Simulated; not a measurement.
Start from InSb in a hypothetical rock salt structure (space group Fm-3m, No. 225; a = 6.088 Å); at ambient pressure InSb is zinc blende. Axes: x, y, z lie along the cube axes.

Computed with r2SCAN (PAW; 500 eV plane waves; spin-orbit coupling left out).

Before the change:

```
Quantity                                 Value
-----------------------------  ---------------
Space group                    Fm-3m (No. 225)
Pressure                               0.0 GPa
Shortest interatomic distance       5.752 bohr
```

One thing is altered: compressive biaxial strain of 2.26 % in the plane normal to [110], as in epitaxy on a mismatched substrate; the out-of-plane cell vector and the atoms relax.

Question: Estimate the effect on the energy relative to the base, space group, pressure and shortest interatomic distance.

Answer: The energy rises by 6.6 meV/atom; the space group becomes Immm (No. 71) (base: Fm-3m (No. 225)); the pressure goes from zero to 1.2 GPa; the shortest interatomic distance shrinks by 0.130 bohr to 5.622 bohr.

No symmetry-breaking start was tried, so stability is untested.
